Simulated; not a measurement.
Consider a periodic stack without vacuum, bcc Mo (1 1 0) on LaWN3 (1 1 0) (film strained to the substrate, started from cuts of the bulks and a machine-learned relaxation; slabs La8N28W8 and Mo30, which can lie off the formulas): substrate slab La8N28W8, film Mo30, surface cells [[-1, -1], [0, -1]] and [[2, 0], [6, 3]], film strained by +4.0 and +4.2 %, outermost planes N/N and Mo/Mo as cut, which need not be the usual terminations and can put a slab off its formula. Its start:

```
CELL_PARAMETERS angstrom
      5.69677     0.00000    -0.02786
      5.70776     8.06032    -0.00615
      2.72284     3.43319    22.62807
ATOMIC_POSITIONS crystal
  La 0.64309 0.18728 0.09901
  La 0.13866 0.68580 0.09772
  La 0.63005 0.64048 0.22003
  La 0.12530 0.14778 0.22450
  La 0.61496 0.09572 0.34458
  La 0.12225 0.59369 0.34085
  La 0.63562 0.53323 0.46033
  La 0.13356 0.03644 0.46057
  N  0.63845 0.00962 0.02629
  N  0.63482 0.42542 0.03696
  N  0.73410 0.68352 0.04965
  N  0.12060 0.02377 0.02418
  N  0.17545 0.35587 0.02175
  N  0.13066 0.17834 0.11474
  N  0.63325 0.45375 0.15416
  N  0.68363 0.88339 0.15250
  N  0.67940 0.13234 0.20895
  N  0.15938 0.42784 0.14748
  N  0.20758 0.86619 0.14712
  N  0.15496 0.62892 0.22429
  N  0.67668 0.86392 0.28390
  N  0.66282 0.34259 0.28202
  N  0.66947 0.57612 0.34164
  N  0.18441 0.86210 0.27313
  N  0.16752 0.34261 0.27740
  N  0.17427 0.07534 0.34433
  N  0.68164 0.27943 0.40816
  N  0.63171 0.79617 0.41535
  N  0.67629 0.01137 0.47250
  N  0.16927 0.28634 0.40787
  N  0.13536 0.80378 0.40059
  N  0.18346 0.52153 0.45376
  N  0.75086 0.67452 0.53832
  N  0.64447 0.24976 0.53654
  N  0.22644 0.69275 0.53439
  N  0.15334 0.23521 0.53505
  W  0.38432 0.96097 0.09509
  W  0.87333 0.45014 0.08688
  W  0.37508 0.39613 0.21553
  W  0.89745 0.89033 0.21852
  W  0.38037 0.83960 0.34343
  W  0.87659 0.33645 0.34328
  W  0.38283 0.28251 0.47003
  W  0.89532 0.77345 0.47034
  Mo 0.43517 0.43750 0.59164
  Mo 0.96437 0.43211 0.59081
  Mo 0.40460 0.74901 0.59186
  Mo 0.89931 0.76333 0.59443
  Mo 0.50697 0.10691 0.59052
  Mo 0.98556 0.11967 0.59364
  Mo 0.96086 0.22449 0.68756
  Mo 0.46325 0.21998 0.68771
  Mo 0.95371 0.55428 0.68846
  Mo 0.45595 0.55240 0.68755
  Mo 0.96064 0.88974 0.68733
  Mo 0.45479 0.88852 0.68636
  Mo 0.46153 0.00937 0.77931
  Mo 0.96235 0.01083 0.78116
  Mo 0.46312 0.34196 0.78169
  Mo 0.96065 0.34542 0.78164
  Mo 0.46273 0.67942 0.78057
  Mo 0.96482 0.67833 0.78061
  Mo 0.96045 0.80380 0.87332
  Mo 0.46935 0.80250 0.87396
  Mo 0.97011 0.13370 0.87480
  Mo 0.46018 0.12989 0.87416
  Mo 0.96183 0.46793 0.87456
  Mo 0.46550 0.46683 0.87403
  Mo 0.45689 0.59410 0.96170
  Mo 0.97160 0.59298 0.97026
  Mo 0.50316 0.90964 0.97612
  Mo 0.98614 0.93568 0.96904
  Mo 0.48456 0.24559 0.96285
  Mo 0.97259 0.26902 0.97607
```

The start was prepared with a machine-learned potential, and the result is one local minimum, with the in-plane cell held and forces under 0.04 eV/Å; the film can end far from its bulk form.

Computed with PBE (plane waves to 420 eV, PAW). Spin–orbit coupling is left out; the runs are not spin-polarised. Its k-point mesh 6×3×1, Fermi–Dirac width 0.05 eV.

### Question
Predict the relaxed interface.

### Answer
- interface area = 45.9 Å²
- period = 22.77 Å
- heights between the nearest atoms of the two slabs at the two interfaces = 1.01 and 1.21 Å
- Mo–N contacts across the interfaces within 1.22 times the sum of covalent radii = 27, mean 2.11 Å
- La–Mo contacts across the interfaces within 1.22 times the sum of covalent radii = 19, mean 3.78 Å
- Mo–W contacts across the interfaces within 1.22 times the sum of covalent radii = 10, mean 3.31 Å
